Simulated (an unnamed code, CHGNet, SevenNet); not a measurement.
# Ta2Se (P4/nmm, No. 129): properties by level of theory

| level (code) | equilibrium lattice constant a (Å) | lattice parameter c (Å) |
|---|---|---|
| CHGNet 0.3.0 | 3.391 | ? |
| SevenNet-l3i5 | 3.396 | 10.291 |
| PBE (unnamed code) | 3.390 | ? |
| PBE-D3(BJ) (unnamed code) | ? | 9.646 |
| r²SCAN+rVV10 (unnamed code) | 3.366 | 9.999 |

What belongs in the gaps?


- CHGNet 0.3.0, lattice parameter c (Å): 10.445
- PBE (unnamed code), lattice parameter c (Å): 10.630
- PBE-D3(BJ) (unnamed code), equilibrium lattice constant a (Å): 3.362

Caveats: for a layered or molecular solid the relaxed cell lies over 5 % above the published volume, where the minimum can be shallow (PBE); the cell comes from a level without a dispersion term, which matters for the spacing of layers, chains or molecules (PBE). The unnamed code's density-functional and Hartree–Fock values are scalar-relativistic unless marked +SOC, with PAW data made under PBE.

Computed values are for the static lattice.
